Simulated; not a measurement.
Consider this model of amorphous In$_{9}$Ga$_{9}$Zn$_{9}$O$_{38}$Zr.

```
CELL_PARAMETERS angstrom
      9.43342     0.13446     0.09798
      0.13446     9.41454    -0.18290
      0.09798    -0.18290     9.39175
ATOMIC_POSITIONS crystal
  In 0.24972 0.03408 0.68331
  In 0.54998 0.13256 0.92311
  In 0.58900 0.51131 0.86093
  In 0.04495 0.47136 0.33992
  In 0.07250 0.80996 0.88265
  In 0.41898 0.78327 0.04735
  In 0.52014 0.81104 0.67519
  In 0.18055 0.86209 0.30362
  In 0.57540 0.93080 0.34071
  Ga 0.90324 0.13164 0.84052
  Ga 0.50824 0.21622 0.60680
  Ga 0.21890 0.10616 0.01716
  Ga 0.68764 0.57391 0.19479
  Ga 0.26649 0.19075 0.40246
  Ga 0.91710 0.59509 0.70621
  Ga 0.86965 0.28042 0.54472
  Ga 0.75729 0.82779 0.96296
  Ga 0.91540 0.39703 0.00323
  Zn 0.60511 0.25715 0.29768
  Zn 0.89512 0.76175 0.22026
  Zn 0.37852 0.59815 0.36917
  Zn 0.21510 0.66897 0.61745
  Zn 0.87540 0.90936 0.55232
  Zn 0.19880 0.55509 0.99130
  Zn 0.16359 0.35463 0.76304
  Zn 0.62927 0.52042 0.51360
  Zn 0.36049 0.36678 0.11993
  O  0.40334 0.80709 0.28046
  O  0.46451 0.13922 0.41192
  O  0.14075 0.56270 0.78632
  O  0.28400 0.82485 0.74555
  O  0.05053 0.48252 0.11038
  O  0.97138 0.45165 0.56160
  O  0.67031 0.30308 0.50620
  O  0.17849 0.65259 0.40233
  O  0.99461 0.77435 0.65599
  O  0.89405 0.10969 0.63704
  O  0.25686 0.36288 0.31192
  O  0.95957 0.90868 0.35368
  O  0.94909 0.25783 0.35685
  O  0.28706 0.25483 0.61448
  O  0.57931 0.75530 0.88149
  O  0.84606 0.59172 0.30948
  O  0.20298 0.01889 0.47019
  O  0.71773 0.07117 0.26510
  O  0.41172 0.55100 0.01330
  O  0.95029 0.33258 0.81410
  O  0.15610 0.07470 0.19969
  O  0.71829 0.57270 0.68639
  O  0.90066 0.20094 0.04231
  O  0.38992 0.00006 0.00081
  O  0.47973 0.04216 0.70276
  O  0.25492 0.28230 0.94926
  O  0.55645 0.49756 0.31537
  O  0.66402 0.77132 0.14872
  O  0.43757 0.62185 0.57593
  O  0.72977 0.46903 0.02894
  O  0.67396 0.85145 0.51691
  O  0.74118 0.00996 0.87524
  O  0.09503 0.04090 0.86023
  O  0.88763 0.67837 0.89860
  O  0.55669 0.30494 0.78322
  O  0.53135 0.25562 0.11036
  O  0.19312 0.76444 0.06984
  O  0.92057 0.89817 0.06929
  Zr 0.92238 0.08818 0.21992
```

Methods: PBE, scalar-relativistic without spin-orbit coupling; r2SCAN, scalar-relativistic without spin-orbit coupling; HSE06, scalar-relativistic without spin-orbit coupling. Neutral PBE cell, which sets geometry, pressure and energy: sampling: a 2×2×2 Γ-centred mesh; Fermi-Dirac width 0.02 eV; no spin polarisation. Exact exchange is cut at the faces of this 9 Å cell, which leaves hybrid gaps a finite-size error.

It comes from a melt-quench run on a machine-learned potential (CHGNet), relaxed afterwards by DFT. O atoms were pushed apart during the dynamics, to hinder bonds among them. The hot cell started wider than the set density and was brought back towards it in steps. It is the lowest in DFT energy of 2 quenches. It is a model cell: composition and starting density were chosen by hand, and all elements were melted together. No dispersion term was used. The quench was far faster than any real one, so the model tends to hold more defects than a real film. Values belong to this one cell and scatter from quench to quench. The volume was held where the preparation left it and the shape relaxed.

Question: Give the pressure, the energy against reference phases and the spacing of the highest filled and lowest empty levels.

Answer: 
```json
{
  "Pressure on a 2×2×2 Γ-centred mesh": "1.45 GPa",
  "Largest force and stress component on that mesh (the relaxation ran on the zone centre alone)": "0.07 eV/Å and 1.5 GPa",
  "Energy relative to spinel ZnGa2O4 + bixbyite In2O3 + wurtzite ZnO + monoclinic ZrO2 (lowest mix at this level among the phases computed, not always the ambient ones)": "16.0 kJ/mol of atoms",
  "Level gap on a 2×2×2 Γ-centred mesh (PBE)": "0.78 eV",
  "Level gap at the zone centre (PBE)": "0.80 eV",
  "Level gap at the zone centre (r2SCAN)": "1.28 eV",
  "Level gap at the zone centre (HSE06)": "2.39 eV",
  "Distance between the nearest levels spread over more than a fifth of the atoms or a third of the atoms of their main element (six at least) (PBE, zone centre)": "0.97 eV"
}
```

Question: At PBE and the zone centre, how localised are the states just below and above the Fermi level (participation number: the atoms over which a state spreads)?

Answer: The highest filled state is spread over 3.1 atoms' worth, largest on O63, with weights by element (charge in smoothed Voronoi cells) O 0.90, Zn 0.08, In 0.01. The lowest empty state is spread over 61.2 atoms' worth, largest on In3, with weights by element (charge in smoothed Voronoi cells) O 0.51, In 0.21, Zn 0.15.

At PBE the levels at the filled edge of the gap are localised (band-tail or defect states).

Bonds are counted up to In-In 3.12 Å, In-Ga 2.90 Å, In-Zn 2.90 Å, In-O 2.68 Å, In-Zr 3.27 Å, Ga-Ga 2.68 Å, Ga-Zn 2.68 Å, Ga-O 2.52 Å, Ga-Zr 3.05 Å, Zn-Zn 2.68 Å, Zn-O 2.44 Å, Zn-Zr 3.05 Å, O-O 1.58 Å, O-Zr 2.65 Å, Zr-Zr 3.41 Å. Two cations that share two anions don't count as bonded, nor two that share one unless they lie closer than In-In 3.04 Å, In-Ga 2.82 Å, In-Zn 2.82 Å, In-Zr 3.18 Å, Ga-Ga 2.61 Å, Ga-Zn 2.61 Å, Ga-Zr 2.96 Å, Zn-Zn 2.61 Å, Zn-Zr 2.96 Å, Zr-Zr 3.32 Å.

Added carriers, by PBE, scalar-relativistic without spin-orbit coupling on the zone centre alone. Charged cells keep the cell fixed and stand in a uniform background, with no image correction, at a width of 0.01 eV; where the count is odd the moment is locked at 1 μB, unless the neutral cell bore moments. Each starts from the undistorted neutral geometry alone. PBE's self-interaction favours spread-out carriers, so it can miss traps that a hybrid finds.

Question: What happens at PBE when the cell takes an extra electron and the atoms relax?

Answer: Relaxation lowers the charged cell by 0.01 eV. The largest moves are O56 0.02 Å, O58 0.01 Å, O41 0.01 Å, O35 0.01 Å. The level that holds the added charge spreads over 61.2 atoms' worth, most on In3 (weight 0.03): a carrier spread over the cell. No bond crosses its cut-off with a change of over 0.15 Å (metal-metal contacts aside). Made neutral again at that geometry, the cell lies +0.01 eV from the neutral start.

Question: What happens at PBE when the cell takes a hole and the atoms relax?

Answer: Relaxation lowers the charged cell by 0.10 eV. The largest moves are O63 0.11 Å, O51 0.11 Å, Ga15 0.07 Å, In2 0.06 Å. The level that was emptied spreads over 7.3 atoms' worth, most on O63 (weight 0.29): a partly localised carrier. No bond crosses its cut-off with a change of over 0.15 Å (metal-metal contacts aside). Made neutral again at that geometry, the cell lies +0.16 eV from the neutral start (a closed shell was imposed there, with levels 0.41 eV apart, so this is an upper bound).
